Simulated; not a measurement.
```xyz
36
Lattice="4.4260 0.0000 0.0000 -2.2130 3.8330 0.0000 0.0000 0.0000 65.1063" Properties=species:S:1:pos:R:3 pbc="T T T"
Hg     0.0000     0.0000    -0.0008
Se     0.0000     0.0000     2.7178
Hg     0.0000     5.1106     3.6206
Se     0.0000     5.1106     6.3313
Hg     0.0000     2.5553     7.2340
Se     0.0000     2.5553     9.9459
Hg     0.0000     0.0000    10.8483
Se     0.0000     0.0000    13.5599
Hg     0.0000     5.1106    14.4646
Se     0.0000     5.1106    17.1833
Hg     0.0000     0.0000    18.0860
Se     0.0000     0.0000    20.7964
Hg     0.0000     2.5553    21.7013
Se     0.0000     2.5553    24.4199
Hg     0.0000     0.0000    25.3227
Se     0.0000     0.0000    28.0334
Hg     0.0000     5.1106    28.9361
Se     0.0000     5.1106    31.6480
Hg     0.0000     2.5553    32.5504
Se     0.0000     2.5553    35.2620
Hg     0.0000     0.0000    36.1667
Se     0.0000     0.0000    38.8854
Hg     0.0000     2.5553    39.7881
Se     0.0000     2.5553    42.4985
Hg     0.0000     5.1106    43.4034
Se     0.0000     5.1106    46.1220
Hg     0.0000     2.5553    47.0248
Se     0.0000     2.5553    49.7355
Hg     0.0000     0.0000    50.6382
Se     0.0000     0.0000    53.3501
Hg     0.0000     5.1106    54.2525
Se     0.0000     5.1106    56.9641
Hg     0.0000     2.5553    57.8688
Se     0.0000     2.5553    60.5875
Hg     0.0000     5.1106    61.4902
Se     0.0000     5.1106    64.2006
```

Method: PBE (plane waves to 420 eV, PAW). Spin–orbit coupling is left out; with elements this heavy it can move edges by tenths of an eV. Its k-point mesh 12×12×1, Fermi–Dirac width 0.01 eV.

Problem. Which polytype is this, and how does it compare with the cubic form?

Solution. HgSe 18R (hccchc), stacking ACBACABACBABCBACBC, hexagonality 33 %, space group R3m (a stacking that need not occur in nature); +2.0 meV/atom against 3C, layer spacing over a = 0.8172 (ideal 0.8165).
